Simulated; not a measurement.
Where the default PAW files enter, the runs use the earlier of the program's two default sets.

Crystal: AlAs (F-43m, zinc blende, 2 atoms a cell, 22.9 Å³ an atom); both levels run on this one cell.

Complex bands along the normal of (111) by the program (plane waves, PAW, no spin-orbit coupling). r2SCAN gives a gap of 1.81 eV and a slowest mid-gap decay of 0.128 1/Å.

Task: What does PBE give on the same cell, and what does that do to the current through 2 nm?

Result: Gap 1.46 eV, κ = 0.106 1/Å. The mid-gap transmission through 2 nm changes by exp(2 × 20 × (0.128 − 0.106)) = a factor of 2.4 against r2SCAN.

The program is a quantum-chemistry and plane-wave code.
